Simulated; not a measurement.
How far to go with the k-point mesh: GaAs (R3m, 2 atoms in the cell)

```xyz
2
Lattice="0.0000 2.8391 2.8391 2.8391 0.0000 2.8391 2.8391 2.8391 0.0000" Properties=species:S:1:pos:R:3 pbc="T T T"
Ga     0.0289     0.0289     0.0289
As     1.4196     1.4196     1.4196
```

Method: PBEsol, PAW files made with PBE (plane waves).

Base settings: basis.ecutwfc = 420 eV; kpoints.mp_grid.grid = 8 8 8; hamiltonian.xc = pbesol; hamiltonian.pseudopotentials = {kind: paw} (the program's default PAW files); scf.occupations.method = fermi_dirac; scf.occupations.width = 0.02 eV.

The second cell is the first with its lattice scaled by 0.98.

Only quantities that move along the ladder and can be compared are tabulated.

The count of work is k-points × plane waves × bands × iterations; it is no time. 

The starting cell has typed, rounded lattice constants, without a prior relaxation at this level. Its lattice was rescaled by up to half a per cent. One atom was moved a little off its site on purpose. The program's pressure includes its estimate of the finite-basis (Pulay) stress.

```tsv
kpoints.mp_grid.grid	free energy less the last step's (meV/atom)	energy of the compressed cell less the first (meV/atom)	pressure (GPa)	largest difference of a force vector from the last step's (eV/Å)	gap on the mesh (eV)	count of work / last
2 2 2	1234.52	65.26	5.20	0.050	0.169	0.0039
3 3 3	299.97	24.08	0.55	0.024	0.225	0.0059
4 4 4	93.04	15.69	-0.37	0.011	0.246	0.013
5 5 5	33.49	13.63	-0.59	0.005	0.255	0.019
6 6 6	13.49	13.16	-0.63	0.003	0.259	0.031
7 7 7	5.95	13.14	-0.63	0.002	0.261	0.043
8 8 8	2.83	13.20	-0.62	0.001	0.262	0.063
9 9 9	1.42	13.28	-0.61	0.001	0.262	0.083
10 10 10	0.76	13.35	-0.60	0.001	0.263	0.11
11 11 11	0.42	13.38	-0.59	0.000	0.263	0.14
12 12 12	0.24	13.41	-0.59	0.000	0.263	0.18
13 13 13	0.15	13.43	-0.59	0.000	0.263	0.23
14 14 14	0.09	13.45	-0.58	0.000	0.263	0.28
16 16 16	0.04	13.47	-0.58	0.000	0.263	0.41
18 18 18	0.01	13.48	-0.58	0.000	0.263	0.57
20 20 20	0.00	13.48	-0.58	0.000	0.263	0.76
22 22 22	0.00	13.48	-0.58	0.000	0.263	1.0
```

Coarsest kpoints.mp_grid.grid that holds the pressure within 1 GPa of the last step, with all finer ones: 4 4 4, at 0.013 of the last step's count of work; the step before is off by 1.1 GPa.

Coarsest kpoints.mp_grid.grid that holds the energy of the compressed cell less the first within 0.5 meV/atom of the last step, with all finer ones: 5 5 5, at 0.019 of the last step's count of work; the step before is off by 2.2 meV/atom.

Coarsest kpoints.mp_grid.grid that holds the forces within 0.02 eV/Å of the last step, with all finer ones: 4 4 4, at 0.013 of the last step's count of work; the step before is off by 0.024 eV/Å.

The energy difference between the two cells stays within 1 meV/atom of the last step's from 5 5 5 on, the total only from 10 10 10 on: much of the error is common to both cells and cancels.

Keys are those of the program.
